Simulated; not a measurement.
The reference is TiC in the rock salt structure (space group Fm-3m, No. 225; a = 4.3331 Å; relaxed with 0.1 eV smearing). Axes: x, y, z lie along the cube axes.

All numbers come from PBE/PAW, spin-orbit coupling left out.

Perturbation: the cell is compressed by 2.50 % along z with no lateral relaxation; the atoms relax in the strained cell.

Task: Predict the stress tensor and what it implies for the stiffness.

Result: Stress of the strained cell less that of the base (GPa, compression positive):
```
    3.2     0.0     0.0
    0.0     3.2     0.0
    0.0     0.0    14.7
```

Then −Δσ_ii/ε with ε = -0.0250 gives secant stiffness values (nonlinear terms included at this strain): C33 ≈ 587 GPa, C13 ≈ 126 GPa and C23 ≈ 126 GPa.

As a check, the harmonic strain energy −½ V₀ Δσ:ε is 12 meV/atom; the computed energy rise is 11 meV/atom.

No phonon test of stability was made. The final runs are not spin-polarised.
